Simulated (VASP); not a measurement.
## GaN: transverse stress against strain

GaN (zinc blende, F-43m, 11.432 Å³/atom and stress up to 0.18 GPa in the relaxed cell, cube axes along x, y and z) under a strain ε along a cube axis (axis z), the other axes held. r2SCAN in VASP (plane waves, PAW), 600 eV, 12×12×12 Γ-centred mesh, Gaussian smearing 0.05 eV; ions are relaxed, or left where forces stay under 0.02 eV/Å, within the symmetry of each cell. Stress is positive for a compressed cell.

Here s stands for strain and y for stress xx.

```
strain (%)  stress xx (GPa)
----------  ---------------
-1.50                  2.59
-1.00                  1.76
-0.50                  0.96
0.00                   0.18
0.50                  -0.57
1.00                  -1.29
1.50                  -1.99
3.00                      ?
```

Fit y against s with a straight line, and predict the withheld value at s = 3.00.

Means: s 0, y 0.234. About the means, the sum of products is -10.685 and the sum of squares of s is 7.0000; the slope is their ratio. Least squares gives y = 0.234 - 1.5264·s. Residuals (row less fit): 0.066, 0.000, -0.037, -0.054, -0.041, 0.002, 0.066; standard error 0.054 (degrees of freedom: 5). The slope gives the elastic constant C12 = 153 ± 2 GPa (± standard error of the fit, which holds the terms cut off). At the withheld row, y = 0.234 - 1.5264 × 3.0 = -4.345 GPa. The calculation gives -3.95 GPa, 0.395 GPa above the prediction (6.0 % of the range of y in the table). The row lies outside the fitted rows, so this is an extrapolation. From the scatter of the fitted rows alone, a prediction at this place has a standard error of 0.084 GPa, so the miss is 4.7 times that.

A polynomial of degree 2 through the 12 other runs of the series gives -3.93 there, so most of the miss is curvature that the fit leaves out. GaN is here a metastable form; wurtzite is the usual one. Rows are the converged runs of the series near zero and its far end, less any whose ions stayed unrelaxed beside relaxed ones; series whose fitted rows scatter by over a few per cent of the range, as at a crossing or softening among them, aren't shown in this form. Most that stay on the fit to the last digits aren't either.
